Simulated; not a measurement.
A calculation on NiAs-type CoSb returned lattice constant a 3.825 Å, lattice parameter c 5.119 Å, equilibrium volume per atom 16.21 Å³/atom, bulk modulus 152 GPa, cohesive energy 4.68 eV/atom, formation enthalpy -0.206 eV/atom.

For reference: formation enthalpy -0.217 ± 0.04 eV/atom (measured, 298 K, copied from a table, unchecked, not corrected to a static lattice; as tabulated in Wang et al. (2021), doi:10.1038/s41598-021-94550-5).

**Question.** Which level of theory produced these numbers?
(A) RPBE
(B) PBEsol
(C) r²SCAN
(D) PBE

**Answer.** B, PBEsol

The others give: PBE 3.881 Å, 5.194 Å, 16.93 Å³/atom, 133 GPa, 3.99 eV/atom, -0.136 eV/atom; r²SCAN 3.848 Å, 5.154 Å, 16.53 Å³/atom, 145 GPa, 3.66 eV/atom, -0.034 eV/atom; RPBE 3.911 Å, 5.233 Å, 17.33 Å³/atom, 123 GPa, 3.40 eV/atom, -0.094 eV/atom.

Unless a cell is named, each level is at its own relaxed cell (PBE 16.93, PBEsol 16.21, r²SCAN 16.53, RPBE 17.33 Å³/atom).

The crystal itself was run without spin with PBE, r²SCAN, RPBE, PBEsol; a magnetic state was not tried in these runs.

Caveats: an element that serves as reference has a cell well above its measured volume (PBE, RPBE). The program's density-functional and Hartree–Fock values are scalar-relativistic unless marked +SOC, with PAW data made under PBE.
